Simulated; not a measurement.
Base system: ZrN in the rock salt structure (space group Fm-3m, No. 225; a = 4.5522 Å). Axes: x, y, z lie along the cube axes.

Method: PBEsol, no spin-orbit coupling.

Strains are applied to the cell and any free atomic positions relax; under biaxial strain the out-of-plane vector relaxes too.

One change was made to it. Results:

The pressure (mean of the normal stresses, compression positive) goes from zero to -1.3 GPa; the energy grows by 0.5 meV/atom; the shortest interatomic distance stays 2.276 Å.

Problem. What was done to the base?
A) uniaxial strain ε_yy = +2.16 %
B) uniaxial strain ε_xx = +0.51 %
C) strain tensor (xx, yy, zz, yz, xz, xy) = (−1.16, +0.10, −1.36, +0.56, +1.10, +1.49) %
D) strain tensor (xx, yy, zz, yz, xz, xy) = (−0.88, +1.76, −0.38, +0.76, +0.37, −1.01) %
E) biaxial strain +0.84 %, plane normal [001], relaxed out of plane

Solution. B, uniaxial strain ε_xx = +0.51 %. For comparison, the energy relative to the base in the other runs: biaxial strain +0.84 %, plane normal [001], relaxed out of plane gives +3.2 meV/atom; strain tensor (xx, yy, zz, yz, xz, xy) = (−1.16, +0.10, −1.36, +0.56, +1.10, +1.49) % gives +15 meV/atom; strain tensor (xx, yy, zz, yz, xz, xy) = (−0.88, +1.76, −0.38, +0.76, +0.37, −1.01) % gives +9.6 meV/atom; uniaxial strain ε_yy = +2.16 % gives +9.1 meV/atom.

Without a gap, meshes like the base's 18×18×18 leave anisotropic stresses uncertain by several tenths of a GPa, and small strain energies with them. Stability against distortions was not tested. All final runs are without spin polarisation. An odd electron count without spin: ZrN.
